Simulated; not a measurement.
The reference is TiO$_{2}$ in the anatase structure (space group I4_1/amd, No. 141; a = 3.7698 Å, c = 9.5518 Å).

One thing is altered: an isotropic linear strain of −4.64 %, atoms relaxed at fixed cell.

Levels (PAW): PBEsol (420 eV, scalar-relativistic without spin-orbit coupling); r2SCAN (500 eV, spin-orbit coupling left out).

The geometry is relaxed with PBEsol.

| Quantity | Result |
|---|---|
| PBEsol band gap | 2.21 eV |
| PBEsol width of the top valence band | 1.02 eV |
| PBEsol smallest direct gap | 2.68 eV |

Problem. How does going to r2SCAN change the band gap, width of the top valence band and smallest direct gap?

Solution. The band gap grows by 0.49 eV, from 2.21 eV to 2.70 eV; the width of the top valence band increases by 0.04 eV to 1.06 eV; the smallest direct gap rises by 0.507 eV, from 2.68 eV to 3.18 eV.

Single points use the geometry relaxed with PBEsol. No phonon test of stability was made. The final runs are not spin-polarised.
